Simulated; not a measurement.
# Response to strain in TlBr

Start from TlBr in the CsCl type structure (space group Pm-3m, No. 221; a = 3.915 Å). Axes: x, y, z lie along the cube axes.

Strains are applied to the cell and any free atomic positions relax.

Computed with PBEsol, without spin-orbit coupling.

Notes on the quantities. energy relative to the base: free energy F.

```json
[
 {"case": "base", "gap character": "–", "energy relative to the base": "0 meV/atom", "smallest direct gap": "1.59 eV"},
 {"case": "uniaxial strain ε_zz = −3.00 %", "gap character": "indirect, X → Z", "energy relative to the base": "[?]", "smallest direct gap": "[?]"},
 {"case": "uniaxial strain ε_zz = −2.00 %", "gap character": "indirect, X → Z", "energy relative to the base": "+1.7 meV/atom", "smallest direct gap": "1.49 eV"},
 {"case": "uniaxial strain ε_zz = −1.50 %", "gap character": "indirect, X → Z", "energy relative to the base": "+0.9 meV/atom", "smallest direct gap": "1.51 eV"},
 {"case": "uniaxial strain ε_zz = −1.00 %", "gap character": "indirect, X → Z", "energy relative to the base": "+0.4 meV/atom", "smallest direct gap": "1.54 eV"},
 {"case": "uniaxial strain ε_zz = −0.50 %", "gap character": "indirect, X → Z", "energy relative to the base": "+0.1 meV/atom", "smallest direct gap": "1.56 eV"},
 {"case": "uniaxial strain ε_zz = +0.50 %", "gap character": "indirect, Z → X", "energy relative to the base": "+0.1 meV/atom", "smallest direct gap": "1.60 eV"},
 {"case": "uniaxial strain ε_zz = +1.00 %", "gap character": "indirect, Z → X", "energy relative to the base": "+0.4 meV/atom", "smallest direct gap": "1.61 eV"},
 {"case": "uniaxial strain ε_zz = +1.50 %", "gap character": "indirect, Z → X", "energy relative to the base": "+0.9 meV/atom", "smallest direct gap": "1.62 eV"},
 {"case": "uniaxial strain ε_zz = +2.50 %", "gap character": "indirect, Z → X", "energy relative to the base": "+2.5 meV/atom", "smallest direct gap": "1.64 eV"}
]
```

Problem. Complete the table.

Solution. 
- uniaxial strain ε_zz = −3.00 %, energy relative to the base: +3.8 meV/atom
- uniaxial strain ε_zz = −3.00 %, smallest direct gap: 1.44 eV

With Tl present, leaving out spin-orbit coupling can change the band edges. Whether these cells are dynamically stable was not tested. k-point labels follow each cell's own Brillouin zone.
